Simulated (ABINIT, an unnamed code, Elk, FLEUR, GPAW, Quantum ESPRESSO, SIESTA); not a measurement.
**FeGe (P2_13, 8 atoms in the cell) computed with different codes at matched settings**

Self-consistent single point.

```
CELL_PARAMETERS angstrom
      4.71581     0.00000     0.00000
      0.00000     4.71581     0.00000
      0.00000     0.00000     4.71581
ATOMIC_POSITIONS crystal
  Fe 0.13476 0.13476 0.13476
  Fe 0.36524 0.86524 0.63476
  Fe 0.63476 0.36524 0.86524
  Fe 0.86524 0.63476 0.36524
  Ge 0.84497 0.84497 0.84497
  Ge 0.65503 0.15503 0.34497
  Ge 0.34497 0.65503 0.15503
  Ge 0.15503 0.34497 0.65503
```
Moments meant for the start (each program seeds them in its own way; μB, in the order of the atoms Fe Fe Fe Fe Ge Ge Ge Ge): 4.0 4.0 4.0 4.0 0.0 0.0 0.0 0.0.

All programs got the same cell, k-point mesh and kind of occupations, and the same starting moments (in the unnamed code's words: kpoints.mp_grid.grid = 3 3 3; magnetization.spin_polarized = true; scf.occupations.method = gaussian; scf.occupations.width = 0.272 eV); potentials, basis and cutoffs are each program's usual ones.

```csv
code,model,pressure (GPa),largest force (eV/Å),size of the net moment (μB/atom),k-points,cutoff
unnamed code,"PBE, PAW files",-4.86,0.337,0.57,4,default
Elk,"PBE, all-electron FP-LAPW, Elk's shipped species files, APW+lo basis with extra local orbitals",–,–,0.00,5,rgkmax 8
SIESTA,"GGA PBE, numerical atomic orbitals DZP, PseudoDojo PBE standard norm-conserving potentials (rewritten from UPF to PSML)",0.37,0.484,0.67,14,grid 300 Ry
Quantum ESPRESSO,"PBE, PSlibrary ultrasoft (PBE) pseudopotentials",-3.57,0.340,0.57,4,55 Ry
FLEUR,"PBE, all-electron FLAPW (FLEUR), scalar-relativistic valence",–,–,0.56,4,Kmax 3.9 1/bohr
ABINIT,"PBE, norm-conserving pseudopotentials (PseudoDojo nc-sr-05 PBE standard)",-3.56,0.295,0.63,4,1225 eV
GPAW,"PBE, GPAW PAW datasets PBE (gpaw-data 1.0.1)",-4.21,0.337,0.56,4,800 eV
```

Size of the force on each atom (eV/Å): Sizes of forces hide their directions.

```json
[
 {"code": "unnamed code", "Fe1": "0.052", "Fe2": "0.052", "Fe3": "0.052", "Fe4": "0.052", "Ge5": "0.337", "Ge6": "0.337", "Ge7": "0.337", "Ge8": "0.337"},
 {"code": "SIESTA", "Fe1": "0.142", "Fe2": "0.142", "Fe3": "0.142", "Fe4": "0.142", "Ge5": "0.484", "Ge6": "0.484", "Ge7": "0.484", "Ge8": "0.484"},
 {"code": "Quantum ESPRESSO", "Fe1": "0.015", "Fe2": "0.015", "Fe3": "0.015", "Fe4": "0.015", "Ge5": "0.340", "Ge6": "0.340", "Ge7": "0.340", "Ge8": "0.340"},
 {"code": "ABINIT", "Fe1": "0.013", "Fe2": "0.013", "Fe3": "0.013", "Fe4": "0.013", "Ge5": "0.295", "Ge6": "0.295", "Ge7": "0.295", "Ge8": "0.295"},
 {"code": "GPAW", "Fe1": "0.018", "Fe2": "0.018", "Fe3": "0.018", "Fe4": "0.018", "Ge5": "0.337", "Ge6": "0.337", "Ge7": "0.337", "Ge8": "0.337"}
]
```

A dash marks a value that a program does not give, or that is left out as unsure.

Elk ended without a net moment, so in another magnetic state than the other programs, which all kept a ferromagnetic one.

The spread over the programs that give each value: pressure within 5.23 GPa; largest force within 0.189 eV/Å; size of the net moment within 0.67 μB/atom.

The starting cell comes from a database of computed structures (which also holds hypothetical and non-ambient phases and stackings), without a prior relaxation at this level. On the unnamed code's run: The magnetic order is the one reached from the typed start; others were not searched systematically. In the base run, with a pressure of about -5 GPa the cell is away from its equilibrium volume at this level. Without a gap this mesh is coarse (it stands for a supercell whose shortest vector is 14 Å).

Task: Why do the programs differ, and what cannot be compared?

Result: Elk's run lost the net moment that was meant for the start, so its zero belongs to another magnetic state and can't be compared with the other moments; it does not show that FeGe is non-magnetic in PBE. The other differences can come from the potentials, where these differ, and from what each basis and cutoff leave unconverged. The valence holds different numbers of electrons (unnamed code 120, SIESTA 120, Quantum ESPRESSO 48, FLEUR 120, ABINIT 120, GPAW 48). The zero of total energies and Fermi levels follows the potentials and each program's conventions, so they are not compared here. SIESTA uses small atom-centred bases, whose incompleteness enters pressures, forces and empty levels differently from a plane-wave cutoff. Elk and FLEUR treat all electrons, but the usual bases taken here (sphere radii, linearisation, local orbitals, empty states) were not tested for convergence, so the values are no reference for the others. The unnamed code's pressure is given at a fixed set of plane waves, as the other plane-wave codes print theirs; with its correction for the finite basis it is -4.73 GPa. Site moments depend on each program's spheres or projections; the total moment of the cell does not. The programs reduce the same mesh by symmetry to different extents, which changes the work and not the result. In the pressure, SIESTA (by 4.26) lies more than 1 GPa from the median of the plane-wave programs. In the force vectors, SIESTA (by 0.158) lies more than 0.08 eV/Å from the median of the plane-wave programs.

The shared mesh is coarse (it stands for a supercell whose shortest vector is 14 Å), so the values are not converged in it.

Left out of this page: CP2K (failed or unconverged).

Keys are those of the unnamed code.
